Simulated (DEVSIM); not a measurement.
Structure: Au/Ta2O5/p-In0.53Ga0.47As capacitor, at 300 K.

```csv
layer (left to right),material,thickness (nm),Na (cm⁻³)
1,Ta2O5,9.90,-
2,In0.53Ga0.47As,7800,5.3e15
```

Metal gate on the left, work function 5.1 eV. Fixed charge at the semiconductor interface -7.6e11 cm⁻² (in units of +e); no interface traps.

The device is made up for the run: typed textbook-type constants, with dimensions and the other settings drawn at random. Values at 300 K.

| parameter | Ta2O5 | In0.53Ga0.47As |
|---|---|---|
| gap (eV) | 4.4 | 0.74 |
| affinity (eV) | 3.3 | 4.51 |
| permittivity | 24 | 13.9 |
| Nc (cm⁻³) | - | 2.1e17 |
| Nv (cm⁻³) | - | 7.7e18 |

Simulated with DEVSIM: 1D Poisson equation in equilibrium, Boltzmann statistics, complete ionisation; no quantum confinement or tunnelling. Metal contacts follow the ideal Schottky-Mott rule: no Fermi-level pinning, no interface dipoles.

The substrate doping was swept, all else fixed.

```json
[
 {"substrate doping (cm^-3)": "2.6e14", "flat-band voltage (V)": "0.17", "threshold voltage (band bending 2φF) (V)": "0.48", "minimum of the low-frequency capacitance (μF/cm²)": "0.0118"},
 {"substrate doping (cm^-3)": "5.3e14", "flat-band voltage (V)": "0.15", "threshold voltage (band bending 2φF) (V)": "0.50", "minimum of the low-frequency capacitance (μF/cm²)": "0.0158"},
 {"substrate doping (cm^-3)": "1.1e15", "flat-band voltage (V)": "0.14", "threshold voltage (band bending 2φF) (V)": "0.52", "minimum of the low-frequency capacitance (μF/cm²)": "0.0208"},
 {"substrate doping (cm^-3)": "2.6e15", "flat-band voltage (V)": "0.11", "threshold voltage (band bending 2φF) (V)": "0.54", "minimum of the low-frequency capacitance (μF/cm²)": "0.0295"},
 {"substrate doping (cm^-3)": "5.3e15", "flat-band voltage (V)": "0.10", "threshold voltage (band bending 2φF) (V)": "?", "minimum of the low-frequency capacitance (μF/cm²)": "?"},
 {"substrate doping (cm^-3)": "1.1e16", "flat-band voltage (V)": "0.08", "threshold voltage (band bending 2φF) (V)": "0.59", "minimum of the low-frequency capacitance (μF/cm²)": "0.0537"}
]
```

### Question
Fill in the missing entries.

### Answer

- 5.3e15, threshold voltage (band bending 2φF) (V): 0.57
- 5.3e15, minimum of the low-frequency capacitance (μF/cm²): 0.0401
